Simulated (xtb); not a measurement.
xtb 6.7.1, GFN1-xTB: Cc1csc(/C=C/c2ccc3c(c2)C(C)(C)c2ccccc2-3)c1, 43 atoms. The geometry is a generated start, not checked to be a minimum at this level.

```
Item                                                                                                           Result
------------------------  -------------------------------------------------------------------------------------------
method                                                                                                       GFN1-xTB
--acc                                                                                                     1 (default)
--etemp (K)                                                                                             300 (default)
detailed input (--input)  none: ANC optimiser, Lindh (1995) Hessian, microcycle=20, maxdispl=1.0, hlow=0.01 (default)
basis functions                                                                                                   138
valence electrons                                                                                                 114
```

The structure is relaxed from this start with --opt LEVEL for the levels crude, sloppy, loose, lax, normal, tight, vtight, extreme, once each. Up to the end of the extreme run atoms move by at most 1.2 Å along an axis.

Problem. Choose the cheapest level whose final energy lies within 5 meV of that of extreme.

Solution. normal: 43 cycles against 68, ending 0.50 meV above.

```csv
level,cycles,energy above the extreme run (meV),gradient norm (eV/Å)
crude,4,67,0.32
sloppy,10,38,0.27
loose,22,13,0.081
lax,24,12,0.084
normal,43,0.50,0.035
tight,48,0.28,0.0060
vtight,68,under 0.01,0.0020
extreme,68,—,0.0020
```
